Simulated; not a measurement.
## CH3 on the (111) surface of silicon (2x1 π-bonded chains, buckling started the other way; a constructed slab, bottom: 2 H on 2 bottom sites), one in a cell of 52 Å², started at the site 'bridge Si-Si (span 5.9 Å)'

The numbers are results of PBE (plane waves to 420 eV, PAW), not measurements.

Model: 40-atom slab, 12.2 Å thick at the start with caps and adatoms under the adsorbate (thin: gaps and levels are the slab's own), 3x3x1 mesh, Fermi-Dirac 0.01 eV, dipole correction, 20 atoms held, the rest relaxed; no symmetry held; spin-polarised, ending with about 1.0 μB a cell; orders that need a larger cell were not tried, no spin-orbit, no U, no dispersion correction. At the end it is bonded to Si. In PBE it is, or lies within 0.03 eV of, the lowest of the starts that converged.

```yaml
energy of the end state, in which the adsorbate broke or entered a bond of the host, against CH4(g) − ½ H2(g): 0.035 eV
change of the step from the bottom to the top vacuum level, against the clean slab: -0.30 eV
energy released by relaxation: 3.67 eV
height of the binding atom over the mean of the host atoms within 0.3 Å of the top one: 1.557 Å
magnetic moment of the cell: 1.00 μB
largest move of a host atom: 1.35 Å
caution: the clean host was not checked against rearrangement in a larger or rattled cell
caution: the host itself rearranges in this cell, so the energy holds part of a reconstruction
note: in the relaxation the adsorbate left its starting site by 1.1 Å
cost: roughly 90 core-minutes
```

A negative adsorption energy means that the adsorbate is more stable on the surface than in its reference.
